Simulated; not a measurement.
System: pyrite PtAs₂. Method: dielectric-dependent PBE hybrid (PAW).

Numerical settings: plane-wave cutoff 460 eV, 4×4×4 k mesh, Fermi–Dirac smearing 0.01 eV, exact-exchange fraction 0.039 as found, scalar-relativistic PAW data made under PBE.

Cell (measured lattice):

Space group Pa-3 (No. 205); a = b = c = 5.967 Å, α = β = γ = 90.00°

```tsv
atom	site	symmetry	x	y	z
As	8c	.3.	0.3830	0.3830	0.3830
Pt	4a	.-3.	0.0000	0.0000	0.0000
```

Problem. Give the computed band gap, smallest direct gap on the k points sampled and Γ–Γ gap.

Solution. 
band gap: 0.40 eV
smallest direct gap on the k points sampled: 1.20 eV
Γ–Γ gap: 1.82 eV

Note: cell and atoms aren't relaxed at this level (pressure 6.0 GPa).

Spin–orbit coupling is not included; with these elements it can move the gap by several tenths of an eV or more.

The computed numbers hold no vibrational or temperature effects.

The program is an electronic-structure code.
